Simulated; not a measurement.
## Au with two functionals, Au interstitial (started 2.04 Å from the nearest host atom)

Consider a 12-atom supercell of Au in the fcc (Cu type) structure (space group Fm-3m, No. 225; a = 4.1573 Å) at its relaxed geometry.

(Cell as relaxed with PBE.)

Levels (PAW, earlier PAW set): PBE (420 eV, spin-orbit coupling left out); PBEsol (420 eV, no SOC).

Each level relaxes its own structure.

One thing is altered: a neutral Au interstitial (started 2.08 Å from the nearest host atom), atoms relaxed at fixed cell, starting from a slightly rattled geometry.

```tsv
quantity	PBE	PBEsol
final site of the added atom	10 Au at 2.51–3.23 Å	(withheld)
pressure	29.3 GPa	(withheld)
largest displacement of a host atom from its site in the perfect cell	1.21 Å	(withheld)
```

Given the PBE results, estimate those of PBEsol.


- final site of the added atom, PBEsol: 10 Au at 2.43–3.65 Å
- pressure, PBEsol: 35.3 GPa
- largest displacement of a host atom from its site in the perfect cell, PBEsol: 1.22 Å

They disagree on the final site of the added atom; PBE's pressure lies 5.93 GPa below PBEsol's. Neither level is exact; PBEsol is the comparison here, not a measurement.

The cell is small, so the values are those of an ordered compound at a high defect concentration; dilute-limit values will differ.
